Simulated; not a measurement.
## Unnamed-code run on NaBi (P4/mmm, 2 atoms in the cell): self-consistent single point

Method: PBEsol, PAW files made with PBE (plane waves; the unnamed code).

Input as run:

Unnamed-code input:
```yaml
crystal:
  lattice:
    - [3.40520000, 0.00000000, 0.00000000]
    - [0.00000000, 3.40520000, 0.00000000]
    - [0.00000000, 0.00000000, 4.86714000]
  atoms:
    - { symbol: Na, position: [0.50000000, 0.50000000, 0.50000000] }
    - { symbol: Bi, position: [0.00000000, 0.00000000, 0.00000000] }
kpoints:
  mp_grid: { grid: [10, 10, 7] }
hamiltonian:
  xc: pbesol
  pseudopotentials: { paw: { folder: ./paw }, kind: paw }
scf:
  occupations: { method: fermi_dirac, width: 0.1 }
output:
  forces: true
  eigenvalues: true
  stress: true
```

Log, with long lists cut:

```
WARN basis.ecutwfc = 420 eV, the default
WARN dft: RAYON_NUM_THREADS=1 ignored (pool sized by the plan → 1); use --threads N
Pseudopotentials: kind: paw
Pseudopotential: Na, paw, valence charge 9
Pseudopotential: Bi, paw, valence charge 15
Crystal: 2 atoms, lattice volume = 56.436 Å³
Basis set: ecut = 420 eV, 1093 PW (Γ), exchange–correlation on 48×48×72 points (8 copies of the dense FFT grid, shifted against one another)
Bands: 16, of which v1, the nominal top of the filled ones, is band 12 counted from 1 (11 counted from 0)
Symmetry: 16 space group operations
Space group: P4/mmm (ITA 123), of the structure as read, at distance tolerance 3.8e-5 Å
k-points: 84 of 700
PAW frozen core: Na, regenerated for the run's functional, and the local potential with it
PAW frozen core: Bi, regenerated for the run's functional, and the local potential with it
Initial density: superposition of atomic densities (chi_scale 0.1, normalization cell, long waves kept (reshape's long-wave potential 0.00 eV rms))
Initial wavefunctions: pseudopotential atomic-orbital guess
Eigensolver: davidson
Functional: x = pbesol(κ = 0.804, μ = 0.12345679012345678), c = pbesol(β = 0.046)
SCF iter   1: F=—  HF=-13721.621674 eV  |F-HF|=—  |Δ(HF+E_count)|=         —  Δρ=4.34e-2  dr2=1.49e0  ethr=3.10e-3  ⟨swp⟩=5.8  Hψ=7275  notcnv=0
all-band conjugate gradients solve this SCF's bands
preconditioner: auto → Kerker (q_TF=auto, 2.366 Å⁻¹)
SCF iter   2: F=—  HF=-13721.201581 eV  |F-HF|=—  |Δ(HF+E_count)|=   4.20e-1  Δρ=2.00e-2  dr2=5.42e-1  ethr=3.10e-3  ⟨swp⟩=2.2  Hψ=3263  notcnv=0  defer=1
SCF iter   3: F=—  HF=-13721.008788 eV  |F-HF|=—  |Δ(HF+E_count)|=   1.93e-1  Δρ=5.39e-3  dr2=6.04e-2  ethr=2.26e-3  ⟨swp⟩=2.9  Hψ=2090  notcnv=0  defer=2
SCF iter   4: F=—  HF=-13720.984434 eV  |F-HF|=—  |Δ(HF+E_count)|=   2.44e-2  Δρ=2.01e-3  dr2=3.73e-3  ethr=2.52e-4  ⟨swp⟩=2.1  Hψ=2050  notcnv=0  defer=2
SCF iter   5: F=—  HF=-13720.983699 eV  |F-HF|=—  |Δ(HF+E_count)|=   7.34e-4  Δρ=5.69e-4  dr2=2.33e-4  ethr=1.56e-5  ⟨swp⟩=1.9  Hψ=1539  notcnv=0  defer=2
SCF iter   6: F=—  HF=-13720.983670 eV  |F-HF|=—  |Δ(HF+E_count)|=   2.90e-5  Δρ=1.50e-4  dr2=1.38e-5  ethr=9.70e-7  ⟨swp⟩=2.3  Hψ=2300  notcnv=0  defer=2
SCF iter   7: F=—  HF=-13720.983663 eV  |F-HF|=—  |Δ(HF+E_count)|=   7.04e-6  Δρ=3.43e-5  dr2=1.30e-6  ethr=5.77e-8  ⟨swp⟩=2.2  Hψ=1739  notcnv=0  defer=2
SCF iter   8: F=-13720.983664 eV  HF=-13720.983664 eV  |F-HF|=6.55e-10  |Δ(HF+E_count)|=   3.81e-7  Δρ=8.88e-6  dr2=6.78e-8  ethr=4.17e-10  ⟨swp⟩=5.2  Hψ=6653  notcnv=0
SCF 1 converged in 8 iterations: F = -13720.983664 eV  dr2 = 6.78e-8
SCF converged after 8 iterations
Free energy (F): -13720.983664 eV
Harris-Foulkes:  -13720.983664 eV  (|F-HF|=6.55e-10)
Internal energy: -13720.956783 eV  (E = F + TS)
E sigma→0 (E₀):  -13720.970224 eV
Entropy (-TS):   -0.026880 eV (-13.440 meV/atom)
Fermi energy:    7.468021 eV
--- Per-component energies (eV) ---
  E_band       = -320.798619
  E_kinetic    = 368.265711
  E_local      = -2736.152984  (includes V_loc(G=0)·N_el)
  E_nonlocal   = 688.820217
  E_hartree    = 965.164721
  E_xc         = -186.605720
  E_vxc        = -177.838874  (∫ρ·V_xc dr)
  E_paw        = -10793.497497  (= ΣΔE_a)
  E_vpaw       = -394.228885  (= ΣTr[D̂ρ^β])
  E_aug_tail   = 0.000205  (compensation charges beyond the density's cutoff)
  E_ewald      = -2027.095924
  E_core_change = 0.144488  (= ΣΔE_core)
  E_smearing   = -0.026880  (= −TS)
  E_closure    = -0.000000  (closes the sum)
  Σ components = -13720.983664   (vs F -13720.983664, Δ=0.00e0)
--- Forces (eV/Å), atoms counted from 1 ---
  atom   1  Na     0.00000000    -0.00000000    -0.00000000
  atom   2  Bi    -0.00000000     0.00000000     0.00000000
  max |Σ_I F_I| component: 6.40e-29 eV/Å
--- Stress (GPa, compression-positive) ---
       -0.329777       0.000000       0.000000
        0.000000      -0.329777       0.000000
        0.000000       0.000000      -0.412683
  P = ⅓ Tr σ = -0.3574 GPa (-3.574 kbar)
  The stress holds the Pulay correction. Without it, at fixed plane waves, as pw.x and ABINIT print it: P = -0.3651 GPa
--- Band table (eV; the first three rows and the last of 84) ---
  k-point 0: bands = ["-44.5934", "-16.6719", "-16.6650", "-16.6650", "-14.9964", "-14.8142", "-14.7935", "-14.7568", "-14.7568", "-4.3372", "5.6015", "8.0322", "10.5614", "10.5614", "13.8078", "14.3631"]
  k-point 1: bands = ["-44.5934", "-16.6725", "-16.6651", "-16.6651", "-14.9964", "-14.8135", "-14.7935", "-14.7567", "-14.7567", "-4.3040", "4.9089", "9.0649", "10.5926", "10.5926", "13.8822", "14.4683"]
  k-point 2: bands = ["-44.5934", "-16.6737", "-16.6654", "-16.6654", "-14.9963", "-14.8118", "-14.7935", "-14.7565", "-14.7565", "-4.2264", "3.9872", "10.6652", "10.6652", "11.0023", "14.0674", "14.7840"]
  k-point 83: bands = ["-44.5887", "-16.7106", "-16.7106", "-16.6630", "-14.9128", "-14.8110", "-14.8110", "-14.7058", "-14.7028", "-1.1558", "5.2631", "5.2631", "7.4583", "10.5951", "11.2070", "11.2070"]
```

The run converged in 8 iterations.

The starting cell comes from a database of computed structures (which also holds hypothetical and non-ambient phases and stackings), without a prior relaxation at this level. Spin-orbit coupling is off. The unnamed code's pressure includes its estimate of the finite-basis (Pulay) stress.
